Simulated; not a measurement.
Start from C (space group R-3, No. 148; a = 6.318 Å, c = 3.846 Å (hexagonal axes); a hypothetical phase, not in the database extracts checked). Axes: x lies along a and z along c of the hexagonal cell.

One thing is altered: the cell is compressed by 0.44 % along y with no lateral relaxation, atoms relaxed at fixed cell.

Levels (PAW): PBEsol (420 eV, no spin-orbit coupling); HSE06 (420 eV, no spin-orbit coupling).

The geometry is relaxed with PBEsol.

| Item | Value |
|---|---|
| PBEsol band gap | 3.24 eV |

Question: Predict the band gap from HSE06.

Answer: The band gap increases by 1.26 eV to 4.50 eV.

Single points use the geometry relaxed with PBEsol. HSE06 gaps are upper bounds (no full band path). The cells carry an imposed strain or load. Stability against distortions was not tested.
